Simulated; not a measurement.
Consider Ba in the bcc (W type) structure (space group Im-3m, No. 229; a = 5.024 Å; relaxed with 0.1 eV smearing). Axes: x, y, z lie along the cube axes.

Level of theory: plane-wave PAW DFT at the PBE level (unnamed code 420 eV), no SOC.

Perturbation: every lattice vector is stretched by 2.00 %; the atoms relax in the strained cell.

Task: Predict the stress tensor and what it implies for the stiffness.

Result: Stress of the strained cell less that of the base (GPa, compression positive):
```
   -0.5     0.0     0.0
    0.0    -0.5     0.0
    0.0     0.0    -0.5
```

Then B = −ΔP/(ΔV/V₀) with ΔV/V₀ = 0.0612 gives secant stiffness values (nonlinear terms included at this strain): B ≈ 7.7 GPa.

As a check, the harmonic strain energy −½ V₀ Δσ:ε is 5.6 meV/atom; the computed energy rise is 5.9 meV/atom.

No phonon test of stability was made.
